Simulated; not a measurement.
Start of a relaxation of (Ti,Zr)O2 alloy cell TiZr7O16 (rutile start), prepared with a machine-learned potential:

```
CELL_PARAMETERS angstrom
      4.90235     4.90235     0.00000
     -4.90111     4.90111     0.00000
      0.00000     0.00000     6.48772
ATOMIC_POSITIONS crystal
  Zr 0.00000 0.00000 0.99675
  Zr 0.00000 0.00000 0.50325
  Zr 0.50000 0.50000 0.99706
  Zr 0.50000 0.50000 0.50294
  Zr 0.50000 0.00000 0.25000
  Zr 0.50000 0.00000 0.75000
  Zr 0.00000 0.50000 0.25000
  Ti 0.00000 0.50000 0.75000
  O  0.30390 0.00000 0.00030
  O  0.30390 0.00000 0.49970
  O  0.81043 0.50000 0.98581
  O  0.81043 0.50000 0.51419
  O  0.50000 0.30565 0.25000
  O  0.50000 0.30299 0.75000
  O  0.00000 0.80453 0.25000
  O  0.00000 0.79374 0.75000
  O  0.50000 0.69435 0.25000
  O  0.50000 0.69701 0.75000
  O  0.00000 0.19547 0.25000
  O  0.00000 0.20626 0.75000
  O  0.69610 0.00000 0.00030
  O  0.69610 0.00000 0.49970
  O  0.18957 0.50000 0.98581
  O  0.18957 0.50000 0.51419
```

Method: PBE (plane waves to 420 eV, PAW). No spin–orbit coupling; the runs are not spin-polarised. Its k-point mesh 4×4×4, Fermi–Dirac width 0.01 eV.

Held fixed: nothing of the cell; free forces relaxed under 0.03 eV/Å.

### Question
What does it relax into, and how much energy is released?

### Answer
The energy falls by 0.084 eV, and the end has space group Pmmm, which the start had and the run cannot lower.

```
CELL_PARAMETERS angstrom
      4.87401     4.87401     0.00000
     -4.86811     4.86811     0.00000
      0.00000     0.00000     6.46106
ATOMIC_POSITIONS crystal
  Zr 0.00000 0.00000 0.99750
  Zr 0.00000 0.00000 0.50250
  Zr 0.50000 0.50000 0.99739
  Zr 0.50000 0.50000 0.50261
  Zr 0.50000 0.00000 0.25000
  Zr 0.50000 0.00000 0.75000
  Zr 0.00000 0.50000 0.25000
  Ti 0.00000 0.50000 0.75000
  O  0.30527 0.00000 0.00043
  O  0.30527 0.00000 0.49957
  O  0.81103 0.50000 0.98592
  O  0.81103 0.50000 0.51408
  O  0.50000 0.30686 0.25000
  O  0.50000 0.30470 0.75000
  O  0.00000 0.80460 0.25000
  O  0.00000 0.79773 0.75000
  O  0.50000 0.69314 0.25000
  O  0.50000 0.69530 0.75000
  O  0.00000 0.19540 0.25000
  O  0.00000 0.20227 0.75000
  O  0.69473 0.00000 0.00043
  O  0.69473 0.00000 0.49957
  O  0.18897 0.50000 0.98592
  O  0.18897 0.50000 0.51408
```
